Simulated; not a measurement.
## A self-consistent single point of Te2Ru (Pnnm, 6 atoms in the cell) with the unnamed code

Computed with PBEsol, PAW files made with PBE (plane waves; the unnamed code).

This input was run:

Unnamed-code input:
```yaml
crystal:
  lattice:
    - [5.27597200, 0.00000000, 0.00000000]
    - [0.00000000, 6.37117400, 0.00000000]
    - [0.00000000, 0.00000000, 3.99973400]
  atoms:
    - { symbol: Te, position: [0.21981000, 0.36691000, 0.00000000] }
    - { symbol: Te, position: [0.78019000, 0.63309000, 0.00000000] }
    - { symbol: Te, position: [0.71981000, 0.13309000, 0.50000000] }
    - { symbol: Te, position: [0.28019000, 0.86691000, 0.50000000] }
    - { symbol: Ru, position: [0.00000000, 0.00000000, 0.00000000] }
    - { symbol: Ru, position: [0.50000000, 0.50000000, 0.50000000] }
kpoints:
  mp_grid: { grid: [3, 3, 4] }
hamiltonian:
  xc: pbesol
  pseudopotentials: { paw: { folder: ./paw }, kind: paw }
scf:
  occupations: { method: fermi_dirac, width: 0.01 }
output:
  forces: true
  eigenvalues: true
  stress: true
```

Output (repeated stretches shortened):

```
WARN basis.ecutwfc = 420 eV, the default
Pseudopotentials: kind: paw
Pseudopotential: Te, paw, valence charge 16
Pseudopotential: Ru, paw, valence charge 16
Crystal: 6 atoms, lattice volume = 134.448 Å³
Basis set: ecut = 420 eV, 2649 PW (Γ), exchange–correlation on 72×90×54 points (8 copies of the dense FFT grid, shifted against one another)
Bands: 58, of which v1, the nominal top of the filled ones, is band 48 counted from 1 (47 counted from 0)
Symmetry: 8 space group operations
Space group: Pnnm (ITA 58), of the structure as read, at distance tolerance 5.1e-5 Å
k-points: 12 of 36
PAW frozen core: Te, regenerated for the run's functional, and the local potential with it
PAW frozen core: Ru, regenerated for the run's functional, and the local potential with it
Initial density: superposition of atomic densities (chi_scale 0.1, normalization cell, long waves kept (reshape's long-wave potential 0.00 eV rms))
Initial wavefunctions: pseudopotential atomic-orbital guess
Eigensolver: davidson
Functional: x = pbesol(κ = 0.804, μ = 0.12345679012345678), c = pbesol(β = 0.046)
SCF iter   1: F=—  HF=-39242.403144 eV  |F-HF|=—  |Δ(HF+E_count)|=         —  Δρ=5.68e-2  dr2=3.07e0  ethr=3.10e-3  ⟨swp⟩=6.7  Hψ=2687  notcnv=0
all-band conjugate gradients solve this SCF's bands
preconditioner: auto → Resta (q_TF=auto, 2.579 Å⁻¹)
SCF iter   2: F=—  HF=-39241.757907 eV  |F-HF|=—  |Δ(HF+E_count)|=   6.45e-1  Δρ=2.85e-2  dr2=7.32e-1  ethr=3.10e-3  ⟨swp⟩=2.0  Hψ=899  notcnv=0  defer=38
SCF iter   3: F=—  HF=-39241.562246 eV  |F-HF|=—  |Δ(HF+E_count)|=   1.96e-1  Δρ=4.23e-3  dr2=3.37e-2  ethr=7.62e-4  ⟨swp⟩=2.2  Hψ=910  notcnv=0  defer=41
SCF iter   4: F=—  HF=-39241.559956 eV  |F-HF|=—  |Δ(HF+E_count)|=   2.29e-3  Δρ=9.00e-4  dr2=1.24e-3  ethr=3.51e-5  ⟨swp⟩=2.9  Hψ=1005  notcnv=0  defer=41
SCF iter   5: F=—  HF=-39241.560235 eV  |F-HF|=—  |Δ(HF+E_count)|=   2.80e-4  Δρ=2.61e-4  dr2=1.16e-4  ethr=1.29e-6  ⟨swp⟩=2.0  Hψ=1286  notcnv=0  defer=41
SCF iter   6: F=—  HF=-39241.560239 eV  |F-HF|=—  |Δ(HF+E_count)|=   3.96e-6  Δρ=5.91e-5  dr2=6.46e-6  ethr=1.21e-7  ⟨swp⟩=3.0  Hψ=1207  notcnv=0  defer=41
SCF iter   7: F=—  HF=-39241.560253 eV  |F-HF|=—  |Δ(HF+E_count)|=   1.37e-5  Δρ=1.91e-5  dr2=5.75e-7  ethr=6.72e-9  ⟨swp⟩=2.1  Hψ=1159  notcnv=0  defer=41
SCF iter   8: F=-39241.560253 eV  HF=-39241.560253 eV  |F-HF|=1.50e-9  |Δ(HF+E_count)|=   1.01e-7  Δρ=4.67e-6  dr2=3.69e-8  ethr=1.04e-10  ⟨swp⟩=13.1  Hψ=3497  notcnv=0
SCF 1 converged in 8 iterations: F = -39241.560253 eV  dr2 = 3.69e-8
SCF converged after 8 iterations
Free energy (F): -39241.560253 eV
Harris-Foulkes:  -39241.560253 eV  (|F-HF|=1.50e-9)
Internal energy: -39241.560253 eV  (E = F + TS)
E sigma→0 (E₀):  -39241.560253 eV
Fermi energy:    14.588602 eV
--- Per-component energies (eV) ---
  E_band       = -1114.515710
  E_kinetic    = 1622.525015
  E_local      = -9163.464054  (includes V_loc(G=0)·N_el)
  E_nonlocal   = 1109.369931
  E_hartree    = 4164.587400
  E_xc         = -827.753199
  E_vxc        = -841.669872  (∫ρ·V_xc dr)
  E_paw        = -25262.169286  (= ΣΔE_a)
  E_vpaw       = -2170.445877  (= ΣTr[D̂ρ^β])
  E_aug_tail   = 0.001667  (compensation charges beyond the density's cutoff)
  E_ewald      = -10886.663565
  E_core_change = 2.005838  (= ΣΔE_core)
  E_smearing   = -0.000000  (= −TS)
  E_closure    = -0.000000  (closes the sum)
  Σ components = -39241.560253   (vs F -39241.560253, Δ=0.00e0)
--- Forces (eV/Å), atoms counted from 1 ---
  atom   1  Te     0.11072214    -0.04060910    -0.00000000
  atom   2  Te    -0.11072214     0.04060910     0.00000000
  atom   3  Te     0.11072214     0.04060910     0.00000000
  atom   4  Te    -0.11072214    -0.04060910    -0.00000000
  atom   5  Ru     0.00000000    -0.00000000    -0.00000000
  atom   6  Ru     0.00000000    -0.00000000     0.00000000
  max |Σ_I F_I| component: 4.16e-17 eV/Å
--- Stress (GPa, compression-positive) ---
        0.152683      -0.000000       0.000000
       -0.000000       0.735579       0.000000
        0.000000       0.000000       0.684069
  P = ⅓ Tr σ = 0.5241 GPa (5.241 kbar)
  The stress holds the Pulay correction. Without it, at fixed plane waves, as pw.x and ABINIT print it: P = 0.4398 GPa
--- Band table (eV; the first three rows and the last of 12) ---
  k-point 0: bands = ["-57.9457", "-57.9456", "-28.0916", "-28.0883", "-28.0190", "-28.0148", "-27.9924", "-27.9915", "-23.1835", "-23.1792", "-23.1161", "-23.1103", "-23.0958", "-23.0943", "-23.0892", "-23.0842", "-23.0833", "-23.0776", "-23.0686", [...]
  k-point 1: bands = ["-57.9456", "-57.9455", "-28.0909", "-28.0885", "-28.0201", "-28.0171", "-27.9928", "-27.9921", "-23.1810", "-23.1784", "-23.1159", "-23.1116", "-23.0981", "-23.0903", "-23.0892", "-23.0876", "-23.0840", "-23.0796", "-23.0660", [...]
  k-point 2: bands = ["-57.9454", "-57.9454", "-28.0895", "-28.0895", "-28.0203", "-28.0203", "-27.9930", "-27.9930", "-23.1779", "-23.1779", "-23.1144", "-23.1144", "-23.0955", "-23.0955", "-23.0880", "-23.0880", "-23.0829", "-23.0829", "-23.0627", [...]
  k-point 11: bands = ["-57.9454", "-57.9454", "-28.0896", "-28.0895", "-28.0203", "-28.0202", "-27.9930", "-27.9930", "-23.1781", "-23.1779", "-23.1174", "-23.1172", "-23.0926", "-23.0914", "-23.0882", "-23.0868", "-23.0831", "-23.0823", [...]
```

The run converged in 8 iterations.

The starting cell comes from a database of computed structures (which also holds hypothetical and non-ambient phases and stackings), without a prior relaxation at this level. Its lattice was rescaled by a random factor within 2.5 % of one. Spin-orbit coupling is off. The unnamed code's pressure includes its estimate of the finite-basis (Pulay) stress.
